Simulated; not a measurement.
The parent structure is HfC in the rock salt structure (space group Fm-3m, No. 225; a = 4.651 Å; relaxed with 0.1 eV smearing). Axes: x, y, z lie along the cube axes.

Structures relaxed with DFT with PBE, PAW potentials and a 420 eV plane-wave cutoff, spin-orbit coupling left out.

Base:

Simulated powder pattern, Co Kα, λ = 1.79026 Å (kinematic, ideal powder, no thermal factors, no anomalous dispersion; the 14 strongest lines at most, above 2 %, up to 2θ = 90°):

| 2θ (°) | I/Imax (%) | hkl |
|---|---|---|
| 38.94 | 100 | (111) |
| 45.27 | 63 | (200) |
| 65.96 | 43 | (220) |
| 79.33 | 45 | (311) |
| 83.62 | 16 | (222) |

After one change:

Simulated powder pattern, Co Kα, λ = 1.79026 Å (kinematic, ideal powder, no thermal factors, no anomalous dispersion; the 14 strongest lines at most, above 2 %, up to 2θ = 90°):

```
2θ (°)  I/Imax (%)
------  ----------
38.79           80
39.10           78
45.28          100
65.54           12
65.96           45
66.38           11
79.04           24
79.23           12
79.43           12
79.63           23
83.23           12
84.01           12
```

Name the change that was made.
A) tensor shear ε_xy = +0.86 %
B) tensor shear ε_xy = +1.71 %
C) tensor shear ε_xy = +0.57 %
D) tensor shear ε_xy = +1.14 %

C, tensor shear ε_xy = +0.57 %. Its volume per atom is 12.58 Å³ against 12.58 Å³, and its space group is Immm (No. 71).

The cells carry an imposed strain or load. Stability against distortions was not tested. The final runs are not spin-polarised.
